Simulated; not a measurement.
Cell and atoms of amorphous Si29O58 on silicon (001): Atoms 1 to 56 are the crystal's; the lateral cell is the crystal's, and c was relaxed.

```yaml
crystal:
  lattice:
    - [10.94000, 0.00000, 0.00000]
    - [0.00000, 10.94000, 0.00000]
    - [0.00000, 0.00000, 21.64294]
  atoms:
    - { symbol: Si, position: [0.16376, 0.13744, 0.01313] }
    - { symbol: Si, position: [0.29940, 0.31519, 0.02262] }
    - { symbol: Si, position: [0.08273, 0.59111, 0.01979] }
    - { symbol: Si, position: [0.39649, 0.88760, 0.01680] }
    - { symbol: Si, position: [0.54471, 0.06220, 0.01079] }
    - { symbol: Si, position: [0.88431, 0.38896, 0.02678] }
    - { symbol: Si, position: [0.65186, 0.62710, 0.01996] }
    - { symbol: Si, position: [0.83880, 0.85118, 0.99425] }
    - { symbol: Si, position: [0.99026, 0.22402, 0.06996] }
    - { symbol: Si, position: [0.24296, 0.98417, 0.07787] }
    - { symbol: Si, position: [0.97310, 0.75115, 0.06948] }
    - { symbol: Si, position: [0.22335, 0.48009, 0.08038] }
    - { symbol: Si, position: [0.47149, 0.22999, 0.07222] }
    - { symbol: Si, position: [0.71981, 0.98005, 0.06412] }
    - { symbol: Si, position: [0.49029, 0.73083, 0.07366] }
    - { symbol: Si, position: [0.74855, 0.49616, 0.09101] }
    - { symbol: Si, position: [0.09760, 0.35535, 0.14122] }
    - { symbol: Si, position: [0.35848, 0.11179, 0.14473] }
    - { symbol: Si, position: [0.10413, 0.86288, 0.13468] }
    - { symbol: Si, position: [0.35728, 0.61051, 0.13528] }
    - { symbol: Si, position: [0.60083, 0.36007, 0.13386] }
    - { symbol: Si, position: [0.84489, 0.10618, 0.12813] }
    - { symbol: Si, position: [0.60287, 0.86785, 0.13815] }
    - { symbol: Si, position: [0.86660, 0.63576, 0.14530] }
    - { symbol: Si, position: [0.97239, 0.98893, 0.19599] }
    - { symbol: Si, position: [0.22685, 0.23679, 0.20426] }
    - { symbol: Si, position: [0.97815, 0.49171, 0.20059] }
    - { symbol: Si, position: [0.23240, 0.73858, 0.19773] }
    - { symbol: Si, position: [0.47807, 0.98173, 0.20760] }
    - { symbol: Si, position: [0.71963, 0.22827, 0.19488] }
    - { symbol: Si, position: [0.48215, 0.48850, 0.19965] }
    - { symbol: Si, position: [0.72991, 0.75379, 0.20439] }
    - { symbol: Si, position: [0.09477, 0.11103, 0.26206] }
    - { symbol: Si, position: [0.35551, 0.36541, 0.26355] }
    - { symbol: Si, position: [0.11106, 0.61239, 0.26289] }
    - { symbol: Si, position: [0.34274, 0.86173, 0.26967] }
    - { symbol: Si, position: [0.60567, 0.10716, 0.26921] }
    - { symbol: Si, position: [0.83498, 0.37035, 0.25167] }
    - { symbol: Si, position: [0.60427, 0.62248, 0.26239] }
    - { symbol: Si, position: [0.85653, 0.87255, 0.26856] }
    - { symbol: Si, position: [0.97165, 0.25910, 0.31189] }
    - { symbol: Si, position: [0.19788, 0.97667, 0.33108] }
    - { symbol: Si, position: [0.98438, 0.73853, 0.32336] }
    - { symbol: Si, position: [0.24767, 0.49903, 0.32965] }
    - { symbol: Si, position: [0.46994, 0.23450, 0.32806] }
    - { symbol: Si, position: [0.73573, 0.99195, 0.33774] }
    - { symbol: Si, position: [0.47831, 0.73785, 0.33013] }
    - { symbol: Si, position: [0.72662, 0.49303, 0.32281] }
    - { symbol: Si, position: [0.05499, 0.43384, 0.35160] }
    - { symbol: Si, position: [0.30059, 0.13574, 0.38311] }
    - { symbol: Si, position: [0.11129, 0.82243, 0.39886] }
    - { symbol: Si, position: [0.39748, 0.58562, 0.39664] }
    - { symbol: Si, position: [0.59786, 0.37287, 0.38355] }
    - { symbol: Si, position: [0.84720, 0.22650, 0.40151] }
    - { symbol: Si, position: [0.59514, 0.86940, 0.39324] }
    - { symbol: Si, position: [0.89518, 0.57585, 0.37834] }
    - { symbol: Si, position: [0.28798, 0.33077, 0.88197] }
    - { symbol: Si, position: [0.47821, 0.07836, 0.67435] }
    - { symbol: Si, position: [0.66688, 0.81036, 0.52630] }
    - { symbol: Si, position: [0.23154, 0.09792, 0.75704] }
    - { symbol: Si, position: [0.41691, 0.06236, 0.46559] }
    - { symbol: Si, position: [0.94250, 0.53853, 0.74453] }
    - { symbol: Si, position: [0.09292, 0.69331, 0.72663] }
    - { symbol: Si, position: [0.27086, 0.70469, 0.91653] }
    - { symbol: Si, position: [0.40549, 0.43573, 0.60277] }
    - { symbol: Si, position: [0.54768, 0.21815, 0.55821] }
    - { symbol: Si, position: [0.77069, 0.05859, 0.56673] }
    - { symbol: Si, position: [0.11948, 0.73223, 0.58010] }
    - { symbol: Si, position: [0.69911, 0.42528, 0.93063] }
    - { symbol: Si, position: [0.10162, 0.20009, 0.47119] }
    - { symbol: Si, position: [0.87225, 0.61562, 0.52895] }
    - { symbol: Si, position: [0.47149, 0.81751, 0.62831] }
    - { symbol: Si, position: [0.01935, 0.95392, 0.50870] }
    - { symbol: Si, position: [0.68426, 0.51894, 0.74160] }
    - { symbol: Si, position: [0.49069, 0.58067, 0.71394] }
    - { symbol: Si, position: [0.53961, 0.20907, 0.88248] }
    - { symbol: Si, position: [0.07512, 0.30720, 0.69442] }
    - { symbol: Si, position: [0.20698, 0.37635, 0.57255] }
    - { symbol: Si, position: [0.16171, 0.10847, 0.86670] }
    - { symbol: Si, position: [0.06312, 0.96768, 0.76772] }
    - { symbol: Si, position: [0.83683, 0.59578, 0.84018] }
    - { symbol: Si, position: [0.30404, 0.59041, 0.81711] }
    - { symbol: Si, position: [0.87780, 0.11012, 0.69449] }
    - { symbol: Si, position: [0.27611, 0.61529, 0.52738] }
    - { symbol: Si, position: [0.66134, 0.22583, 0.75965] }
    - { symbol: O, position: [0.08325, 0.87492, 0.56471] }
    - { symbol: O, position: [0.99413, 0.86820, 0.44871] }
    - { symbol: O, position: [0.80416, 0.47698, 0.88415] }
    - { symbol: O, position: [0.79997, 0.18262, 0.74637] }
    - { symbol: O, position: [0.43761, 0.59788, 0.78585] }
    - { symbol: O, position: [0.46025, 0.13791, 0.60552] }
    - { symbol: O, position: [0.78008, 0.33869, 0.97689] }
    - { symbol: O, position: [0.55012, 0.10715, 0.93651] }
    - { symbol: O, position: [0.12596, 0.38713, 0.63627] }
    - { symbol: O, position: [0.50907, 0.97660, 0.42402] }
    - { symbol: O, position: [0.46767, 0.71266, 0.68203] }
    - { symbol: O, position: [0.81457, 0.52780, 0.70165] }
    - { symbol: O, position: [0.79345, 0.05168, 0.64074] }
    - { symbol: O, position: [0.57374, 0.17259, 0.70566] }
    - { symbol: O, position: [0.20433, 0.62816, 0.76620] }
    - { symbol: O, position: [0.59500, 0.34113, 0.89992] }
    - { symbol: O, position: [0.61631, 0.53377, 0.96206] }
    - { symbol: O, position: [0.18325, 0.23314, 0.73109] }
    - { symbol: O, position: [0.15661, 0.26095, 0.87296] }
    - { symbol: O, position: [0.98285, 0.48771, 0.99400] }
    - { symbol: O, position: [0.27888, 0.45364, 0.84046] }
    - { symbol: O, position: [0.07309, 0.81812, 0.76812] }
    - { symbol: O, position: [0.16365, 0.64222, 0.95561] }
    - { symbol: O, position: [0.97819, 0.20666, 0.66727] }
    - { symbol: O, position: [0.49737, 0.47459, 0.41536] }
    - { symbol: O, position: [0.90135, 0.03220, 0.53349] }
    - { symbol: O, position: [0.94126, 0.99312, 0.72697] }
    - { symbol: O, position: [0.52887, 0.93926, 0.66392] }
    - { symbol: O, position: [0.19200, 0.23198, 0.41213] }
    - { symbol: O, position: [0.79185, 0.73930, 0.54458] }
    - { symbol: O, position: [0.61539, 0.16059, 0.82300] }
    - { symbol: O, position: [0.80518, 0.08062, 0.39098] }
    - { symbol: O, position: [0.35520, 0.06778, 0.71693] }
    - { symbol: O, position: [0.33749, 0.64450, 0.46005] }
    - { symbol: O, position: [0.69560, 0.18823, 0.55726] }
    - { symbol: O, position: [0.67764, 0.95607, 0.54037] }
    - { symbol: O, position: [0.95852, 0.23710, 0.45653] }
    - { symbol: O, position: [0.70501, 0.61219, 0.80094] }
    - { symbol: O, position: [0.31762, 0.37506, 0.95178] }
    - { symbol: O, position: [0.34449, 0.81620, 0.94713] }
    - { symbol: O, position: [0.18958, 0.49041, 0.52328] }
    - { symbol: O, position: [0.88209, 0.59156, 0.45443] }
    - { symbol: O, position: [0.11743, 0.05517, 0.48487] }
    - { symbol: O, position: [0.55790, 0.76540, 0.57211] }
    - { symbol: O, position: [0.39335, 0.57241, 0.57077] }
    - { symbol: O, position: [0.42266, 0.46698, 0.67718] }
    - { symbol: O, position: [0.73665, 0.73220, 0.98770] }
    - { symbol: O, position: [0.65927, 0.37481, 0.76173] }
    - { symbol: O, position: [0.64191, 0.78569, 0.45301] }
    - { symbol: O, position: [0.01300, 0.40520, 0.74180] }
    - { symbol: O, position: [0.04403, 0.02724, 0.83888] }
    - { symbol: O, position: [0.13962, 0.72384, 0.65611] }
    - { symbol: O, position: [0.52672, 0.36242, 0.57620] }
    - { symbol: O, position: [0.15492, 0.25995, 0.53452] }
    - { symbol: O, position: [0.39730, 0.23632, 0.86103] }
    - { symbol: O, position: [0.16849, 0.07204, 0.94141] }
    - { symbol: O, position: [0.00338, 0.64373, 0.56242] }
    - { symbol: O, position: [0.49443, 0.18619, 0.48968] }
```

Method: PBE, scalar-relativistic without spin-orbit coupling (plane waves to 420 eV, PAW).

The film was packed at random, melted and quenched on the CHGNet potential while the crystal's atoms were held, annealed with the faces free, and all was then relaxed with DFT. O atoms were pushed apart under 1.9 Å during the dynamics, to hinder bonds among them. The hot cell started wider than the set density and was brought back towards it in steps. It is the lowest in DFT energy of 4 quenches. It is a model cell: composition and starting density were chosen by hand. No dispersion term was used.

Neighbours within Si-Si 2.60 Å, Si-O 1.92 Å, O-O 1.58 Å count as bonded. Two cations that share two anions don't count as bonded, nor two that share one unless they lie closer than Si-Si 2.38 Å.

Task: Which bonds join crystal and film, and how many per nm² of interface (two interfaces a cell)?

Result: Si-O: 22 (9.2 per nm²), Si-Si: 1 (0.4 per nm²).

Task: Give the coordination and bond lengths of the film's atoms.

Result: 
```
Item                                                                                                              Value
---------------------------------  ------------------------------------------------------------------------------------
Mean coordination of Si by anions  3.24 (5 with 2, 12 with 3, 12 with 4); 17 close contacts or bonds to cations besides
Mean coordination of O                                                                                 2.00 (58 with 2)
Mean Si-O bond                                                                                 1.639 Å (spread 0.019 Å)
Mean Si-Si bond                                                                                2.406 Å (spread 0.071 Å)
Bond angle at Si                                                                               mean 109.3°, spread 9.3°
Bond angle at O                                                                               mean 141.0°, spread 13.7°
```

Task: How many Si atoms have 0, 1, 2, 3 and 4 or more oxygen neighbours?

Result: 0: 40, 1: 10, 2: 11, 3: 12, 4: 12.
